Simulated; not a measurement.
Start of a relaxation of (CdSe)6/(AgCl)2 rock salt (001) superlattice on AgCl (CdSe held in this type, which need not be the stable form):

```
CELL_PARAMETERS angstrom
      3.96817     0.00000     0.00000
      0.00000     3.96817     0.00000
      0.00000     0.00000    23.16147
ATOMIC_POSITIONS crystal
  Cd 0.00000 0.00000 0.00000
  Se 0.50000 0.50000 0.00000
  Cd 0.50000 0.50000 0.12628
  Se 0.00000 0.00000 0.12628
  Cd 0.00000 0.00000 0.25257
  Se 0.50000 0.50000 0.25257
  Cd 0.50000 0.50000 0.37885
  Se 0.00000 0.00000 0.37885
  Cd 0.00000 0.00000 0.50514
  Se 0.50000 0.50000 0.50514
  Cd 0.50000 0.50000 0.63142
  Se 0.00000 0.00000 0.63142
  Ag 0.00000 0.00000 0.75514
  Cl 0.50000 0.50000 0.75514
  Ag 0.50000 0.50000 0.87628
  Cl 0.00000 0.00000 0.87628
```

All values below come from PBE (plane waves to 420 eV, PAW). Scalar-relativistic, without spin–orbit coupling. Its k-point mesh 8×8×2, Fermi–Dirac width 0.01 eV.

Held fixed: cell quantities a, b, angles; free forces relaxed under 0.02 eV/Å.

Q: What does it relax into, and how much energy is released?

A: The energy falls by 0.044 eV, and the end has space group P4/nmm, which the start had and the run cannot lower.

```
CELL_PARAMETERS angstrom
      3.96817     0.00000     0.00000
      0.00000     3.96817     0.00000
      0.00000     0.00000    23.06531
ATOMIC_POSITIONS crystal
  Cd 0.00000 0.00000 0.00141
  Se 0.50000 0.50000 0.99825
  Cd 0.50000 0.50000 0.12470
  Se 0.00000 0.00000 0.12616
  Cd 0.00000 0.00000 0.25315
  Se 0.50000 0.50000 0.25192
  Cd 0.50000 0.50000 0.37827
  Se 0.00000 0.00000 0.37950
  Cd 0.00000 0.00000 0.50673
  Se 0.50000 0.50000 0.50526
  Cd 0.50000 0.50000 0.63001
  Se 0.00000 0.00000 0.63318
  Ag 0.00000 0.00000 0.75196
  Cl 0.50000 0.50000 0.75755
  Ag 0.50000 0.50000 0.87947
  Cl 0.00000 0.00000 0.87388
```
